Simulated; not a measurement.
Phonon-limited resistivity of SrBi3 (Pm-3m) against temperature in μΩ·cm, PBEsol, DFPT electron-phonon coupling, linearised Boltzmann equation, harmonic crystal at a fixed cell.

```json
[
 {"T": "50 K", "ρ": "3.0"},
 {"T": "77 K", "ρ": "5.2"},
 {"T": "100 K", "ρ": "7.0"},
 {"T": "150 K", "ρ": "(withheld)"},
 {"T": "200 K", "ρ": "(withheld)"},
 {"T": "250 K", "ρ": "18.4"},
 {"T": "273 K", "ρ": "20"},
 {"T": "300 K", "ρ": "22"},
 {"T": "350 K", "ρ": "26"},
 {"T": "400 K", "ρ": "30"}
]
```

**Question.** Complete the blanks.

**Answer.** 
- 150 K, ρ: 10.8
- 200 K, ρ: 14.6

A metal at this level (no band gap). Only scattering by harmonic phonons is included (no impurities, grain boundaries, electron-electron scattering or thermal expansion). Spin-orbit coupling is left out, which matters with elements this heavy. The squared frequency of the phonon mode least converged on the k mesh is uncertain by about 13 %. Halving the electron mesh (16x16x16) moves the resistivity by up to 10 %. Smearing 0.20 eV; phonons on a 3x3x3 q mesh, which this run doesn't test and which matters most at low temperature.

Computed structure with no diffraction record at hand here (it may be known, metastable or hypothetical): SrBi3 (Pm-3m).
